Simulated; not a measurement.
Base system: BAs in the rock salt structure (space group Fm-3m, No. 225; a = 4.614 Å; a hypothetical phase, not in the database extracts checked).

(Cell as relaxed with PBE.)

Levels (PAW): PBE (420 eV, no spin-orbit coupling); PBEsol (420 eV, no spin-orbit coupling).

Each level relaxes its own structure.

```
base                      PBE    PBEsol
-------------------  --------  --------
volume per atom      12.28 Å³  11.90 Å³
lattice parameter a   4.614 Å   4.567 Å
band gap                 zero      zero
```

It is then changed as follows: cell and atoms relaxed at a pressure of 0.3 GPa.

```csv
quantity,PBE,PBEsol
shortest interatomic distance,2.305 Å,(withheld)
band gap,zero,(withheld)
```

**Question.** Predict the PBEsol column.

**Answer.** 
- shortest interatomic distance, PBEsol: 2.282 Å
- band gap, PBEsol: zero

PBE's shortest interatomic distance lies 0.023 Å above PBEsol's (1.0 %); the two agree on the band gap. Neither level is exact; PBEsol is the comparison here, not a measurement.

Load acts through the strain it causes; cell and atoms are relaxed under it. Whether these cells are dynamically stable was not tested. The final runs are not spin-polarised.
